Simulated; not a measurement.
Start from PbS in the rock salt structure (space group Fm-3m, No. 225; a = 6.009 Å).

Perturbation: cell and atoms relaxed at a pressure of 9 GPa.

Levels (PAW): PBE (420 eV, no SOC); HSE06 (420 eV, no SOC); PBE+SOC (420 eV, noncollinear with spin-orbit coupling).

One geometry, relaxed with PBE, under each level:

| level | band gap | pressure |
|---|---|---|
| PBE | zero | 9.0 GPa |
| HSE06 | [?] | – |
| PBE+SOC | 0.42 eV | 8.3 GPa |

Give the withheld HSE06 results.


- HSE06, band gap: 0.34 eV

Single points use the geometry relaxed with PBE. HSE06 gaps are upper bounds (no full band path). Differences between runs with and without spin-orbit coupling are approximate. With Pb present, leaving out spin-orbit coupling can change the band edges. Load acts through the strain it causes; cell and atoms are relaxed under it. Whether these cells are dynamically stable was not tested. No other phases were tried under pressure. The runs without spin-orbit coupling are not spin-polarised. Gaps under 0.05 eV, about the width of the smearing, are given as zero. The zero or small gap of PbS under pressure 9 GPa can change with the level of theory.
